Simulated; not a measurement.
germanium: the defect Ge vacancy + O interstitial

The numbers are results of PBE, PAW (plane waves to 420 eV), not measurements. Set-up: 64-site cell; 2×2×2 shifted k-points; start: the Ge site; off centre in the vacancy; the functional closes the host's gap; finite-size errors of tenths of an eV; relaxed from one start, so a lower configuration may exist.

Neighbours after relaxation, in Å: of the emptied site: O 0.56, Ge 2.26, Ge 2.27, Ge 2.43, Ge 2.43; of the O atom: Ge 1.96, Ge 1.96, Ge 2.79, Ge 2.80.

Formation energies E_f are those of the neutral cell. Chemical conditions: host crystal and elements as references (Δμ(Ge) = 0.00 eV, Δμ(O) = 0.00 eV; O taken from its element, since no compound that bounds it was computed at this level; only phases computed here count, gases as isolated molecules at 0 K). Reference phases: Ge: germanium, O: O2 molecule in a box.

The name describes the start; the neighbours show where the atoms ended.

```
charge         moment (μB)  point group  largest move off a lattice site (Å)  E_f, host crystal and elements as references (eV)
------  ------------------  -----------  -----------------------------------  -------------------------------------------------
0       not spin-polarised          C2v                                 0.29                                               0.14
```

Point groups are those of the whole cell at tolerances of 0.03 and 0.1 Å ("near" where only the looser one holds); none is given for unsettled states.
